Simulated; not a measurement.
Seebeck coefficient (μV/K, mean over directions) of p-type LiNbO3 (R-3c) against carrier density, PBEsol, rigid bands run with an electronic-structure code. Computed gap 2.55 eV; densities at which minority carriers matter at this gap, or further valleys turn the trend, are left out. Conductivity mass 2.7 mₑ (harmonic mean over directions), N_v = 5.4e20 cm⁻³ at 300 K.

```
hole density  300 K  500 K
------------  -----  -----
1e16 cm⁻³      1141   1225
1e17 cm⁻³       943   1027
1e18 cm⁻³       744    828
3e18 cm⁻³       649    734
1e19 cm⁻³         ?    630
3e19 cm⁻³       452    535
1e20 cm⁻³       350    433
3e20 cm⁻³       259      ?
1e21 cm⁻³       169      ?
```

Q: Complete the blanks.

A: 
- 1e19 cm⁻³, 300 K: 546
- 3e20 cm⁻³, 500 K: 340
- 1e21 cm⁻³, 500 K: 244

Rigid bands with a gap fixed in temperature, one relaxation time for all states, no polarons or phonon drag, and whether or not such doping can be reached. Spin-orbit coupling is left out; where it splits the top of the valence band, N_v and the p-type Seebeck coefficient come out somewhat high without it.

Formula and space group known from diffraction (Crystallography Open Database), not checked to be the room-temperature form: LiNbO3 (R-3c).
